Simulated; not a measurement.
zinc blende ZnS, (110) cell, strained to Si (held in plane at the lattice of Si): strain +0.52 and +0.44 % in plane, -0.33 % along the normal after relaxing.

```xyz
4
Lattice="3.8690 0.0000 0.0000 0.0000 5.4673 0.0000 0.0000 0.0000 3.8364" Properties=species:S:1:pos:R:3 pbc="T T T"
Zn     0.0000     0.0035     0.0000
S      1.9345     1.3633     0.0000
Zn     1.9345     2.7372     1.9182
S      0.0000     4.0970     1.9182
```

Levels used, each named beside its values: PBE (plane waves to 420 eV, PAW); r2SCAN (plane waves to 500 eV, PAW); PBE with spin-orbit coupling (plane waves to 420 eV, PAW); HSE06 (plane waves to 420 eV, PAW). Geometries and values that name no level are of the first. Values not marked SOC have no spin–orbit coupling; PBE gaps are too small against experiment. Its k-point mesh 8×6×8, Fermi–Dirac width 0.01 eV. HSE06 ran on meshes of its own (5×4×5); its edges and gaps are taken over the mesh and over extra points off it, mostly where PBE has its edges.

All levels ran on one geometry.

```csv
level,mesh,gap (eV),valence edge over the mean potential (eV),conduction edge (eV)
PBE,8×6×8,1.96,2.16,4.12
r2SCAN,8×6×8,2.51,1.88,4.39
HSE06,5×4×5,3.17,1.43,4.60
PBE+SOC,8×6×8,1.95,2.17,4.12
```
